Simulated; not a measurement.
The starting structures come from a database of crystals and need not be the phases stable at ambient conditions.

Input:

```
SnZnO3
1.0
    5.37903     0.00000     0.00000
   -2.68952     4.65838     0.00000
    2.68951     1.55279     4.76490
Zn Sn O
2 2 6
Direct
  0.26908   0.63454   0.09638
  0.73092   0.36546   0.90362
  0.70009   0.85004   0.44987
  0.29991   0.14996   0.55013
  0.50426   0.55425   0.25559
  0.49574   0.44575   0.74441
  0.19016   0.95001   0.25559
  0.80984   0.04999   0.74441
  0.79440   0.24015   0.25559
  0.20560   0.75985   0.74441
```

Space group of this cell: R-3. The cell is taken as given; by PBEsol its mean pressure is -6.9 GPa.

Level of theory: PBEsol (plane waves, PAW).

The current runs along the normal of the first two printed vectors; no spin-orbit coupling. Scaled by the factor s: all lengths (ions clamped). The meshes follow the cell: 8×8×8 and 12×12 across at s = 0.98, 8×8×8 and 12×12 across at s = 1.00, 8×8×8 and 6×6 across at s = 1.02.

```
s     mean pressure (GPa)  band gap (eV)
----  -------------------  -------------
0.98                  3.7              ?
1.00                 -6.9           1.20
1.02                -14.7           0.82
```

Q: Take the slope of the band gap against ln s from the two given rows, extrapolate to s = 0.98, and say what the run there gives.

A: Slope = (0.82 − 1.20) / ln 1.02 = -19.2 eV. The line gives 1.20 + (-19.2) × ln 0.98 = 1.59 eV. The run gives 1.63 eV, a few hundredths of an eV over the line.
